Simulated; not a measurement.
Input:

```xyz
4
Lattice="3.8106 0.0000 0.0000 0.0000 3.8106 0.0000 0.0000 0.0000 3.7978" Properties=species:S:1:pos:R:3 pbc="T T T"
W      0.0000     0.0000     0.0000
O      0.0000     0.0000     1.8989
O      1.9053     0.0000     0.0000
O      0.0000     1.9053     0.0000
```

Method: PBEsol with spin-orbit coupling, rigid bands (plane waves, PAW). Condition of this run: biaxial stress xx = yy = -2 GPa (compression positive) (the target of the relaxation). How the cell was made: cell and atoms relaxed with PBEsol, then loaded as said.

### Question
Predict the electron conductivity mass (n e² τ/σ) at 300 K, by direction if it differs.

### Answer
0.27 (x), 0.27 (y), 0.26 (z) mₑ.

### Question
What conductivity effective mass do dilute holes have at 300 K?

### Answer
1.83 (x), 1.83 (y), 2.4 (z) mₑ.

### Question
And the band gap?

### Answer
0.38 eV at this level; semilocal functionals usually fall short of the measured gap.

Rigid bands, one relaxation time for all states, no polarons.

WO3 under load (space group P4/mmm) is not the form stable at room temperature and pressure; it is a metastable, high-pressure, high- or low-temperature or hypothetical form.
